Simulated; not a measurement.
Response to strain in BaHfO3

Take BaHfO₃ in the cubic perovskite structure (space group Pm-3m, No. 221; a = 4.206 Å) as the base. Axes: x, y, z lie along the cube axes.

Strains are applied to the cell and any free atomic positions relax; under biaxial strain the out-of-plane vector relaxes too.

Calculations: PBE, scalar-relativistic without spin-orbit coupling.

Notes on the quantities. in-plane stress: mean in-plane stress (compression positive).

```json
[
 {"case": "base", "ratio −ε⊥/ε∥": "–", "shortest interatomic distance": "2.103 Å", "band gap": "3.62 eV", "hole mass": "–", "in-plane stress": "–"},
 {"case": "biaxial strain +0.50 %, plane normal [111], relaxed out of plane", "ratio −ε⊥/ε∥": "–", "shortest interatomic distance": "2.108 Å", "band gap": "3.55 eV", "hole mass": "2.5 mₑ out of plane, 1.0 mₑ in plane (at R)", "in-plane stress": "-1.5 GPa"},
 {"case": "biaxial strain +1.00 %, plane normal [111], relaxed out of plane", "ratio −ε⊥/ε∥": "0.68", "shortest interatomic distance": "2.112 Å", "band gap": "3.49 eV", "hole mass": "2.4 mₑ out of plane, 1.1 mₑ in plane (at R)", "in-plane stress": "-3.0 GPa"},
 {"case": "biaxial strain +1.50 %, plane normal [111], relaxed out of plane", "ratio −ε⊥/ε∥": "0.67", "shortest interatomic distance": "2.117 Å", "band gap": "3.42 eV", "hole mass": "–", "in-plane stress": "-4.4 GPa"},
 {"case": "biaxial strain +2.00 %, plane normal [111], relaxed out of plane", "ratio −ε⊥/ε∥": "0.66", "shortest interatomic distance": "2.122 Å", "band gap": "3.35 eV", "hole mass": "2.0 mₑ out of plane, 1.0 mₑ in plane (at R)", "in-plane stress": "-5.8 GPa"},
 {"case": "biaxial strain +2.50 %, plane normal [111], relaxed out of plane", "ratio −ε⊥/ε∥": "0.65", "shortest interatomic distance": "2.127 Å", "band gap": "3.27 eV", "hole mass": "2.4 mₑ out of plane, 1.1 mₑ in plane (at R)", "in-plane stress": "-7.1 GPa"}
]
```

With Hf present, leaving out spin-orbit coupling can change the band edges. Effective masses come from finite differences of ±0.01 Å⁻¹. Whether these cells are dynamically stable was not tested.
